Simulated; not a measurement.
# Defect calculation: P vacancy + 1 H in zinc-blende AlP

These are PBE, PAW (plane waves to 420 eV) values and carry that method's errors. The supercell holds 64 host sites (2×2×2 repeats of the unit cell), with a 2×2×2 shifted k-point sampling for the final energies. Sites at the start: the P site; 1 H on the vacancy's neighbours. Charged cells carry a point-charge image correction with potential alignment at far atoms. Dielectric constants: PBE linear response of the host. Host gap at this level: 1.63 eV. Finite-size and sampling errors can reach tenths of an eV here. The semilocal functional narrows the gap, so deep levels can fall outside it. Spin–orbit coupling is left out. Each state is the lowest found from its start.

Formation energies E_f are given with the Fermi level at the valence-band maximum. Chemical conditions: Al-rich (Δμ(P) = -1.26 eV, Δμ(H) = -0.003 eV, bounded by AlH3 (R-3c); only phases computed here count, gases as isolated molecules at 0 K). Reference phases: H: H2 molecule in a box, P: black phosphorus.

```json
[
 {"charge": "+2", "moment (μB)": "not spin-polarised", "largest move off a lattice site (Å)": "0.43", "image correction with alignment (eV)": "0.32", "E_f, Al-rich (eV)": "0.90"},
 {"charge": "+1", "moment (μB)": "1.0", "largest move off a lattice site (Å)": "0.14", "image correction with alignment (eV)": "0.01", "E_f, Al-rich (eV)": "1.91"},
 {"charge": "0†", "moment (μB)": "not spin-polarised", "largest move off a lattice site (Å)": "0.45", "image correction with alignment (eV)": "0.00", "E_f, Al-rich (eV)": "2.44"},
 {"charge": "−1*", "moment (μB)": "quenched", "largest move off a lattice site (Å)": "0.49", "image correction with alignment (eV)": "–", "E_f, Al-rich (eV)": "–"}
]
```

* At this level the carrier isn't localised at the defect: at charge −1 electrons occupy the conduction band. Such a state is shallow or no state of the defect, and this cell gives it no level.

† Not settled in this cell, so no level is given: charge 0: no spin-polarised start tried.

Starting moments that weren't kept: charge −1 began with 1 μB and ended with 0.0.

Transition levels above the valence-band maximum: ε(+2/+1) = 1.01 eV. With a charge missing or unsettled, these needn't be thermodynamic levels.

Flagged in the runs: a strain field that reaches the edge of the cell.
